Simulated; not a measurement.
A 16-atom cell of (Cd,Hg)Te started in the zinc blende structure, site fractions Cd 0.125, Hg 0.875, short-range order -0.14 in the first shell of the mixed sites (0 is random, a negative value favours unlike neighbours), space group F-43m at the end, an ordered arrangement that its symmetry holds. The mixed sublattice has 8 sites.

The mixing enthalpy is taken against the end members in the zinc blende type, relaxed in the same cell and mesh.

The numbers are results of PBE (plane waves to 420 eV, PAW), not measurements. Spin–orbit coupling is left out; with elements this heavy it can move edges by tenths of an eV. Its k-point mesh 4×4×4, Fermi–Dirac width 0.01 eV.

```json
[
 {"cell": "CdTe", "energy at zero smearing (eV)": "-121882.709"},
 {"cell": "HgTe", "energy at zero smearing (eV)": "-166349.980"},
 {"cell": "CdHg7Te8", "energy at zero smearing (eV)": "-160791.547"}
]
```

**Question.** Work out the mixing enthalpy per mixed site and the interaction parameter Ω of a regular solution.

**Answer.** With x = 7/8 of the second end member, ΔH = [-160791.547 − 1/8 × (-121882.709) − 7/8 × (-166349.980)] / 8 = 3 meV against the separate end members. With ΔH rounded to 3 meV, Ω = ΔH / [x(1 − x)] = 3 meV / (7/8 × 1/8) ≈ 27 meV.
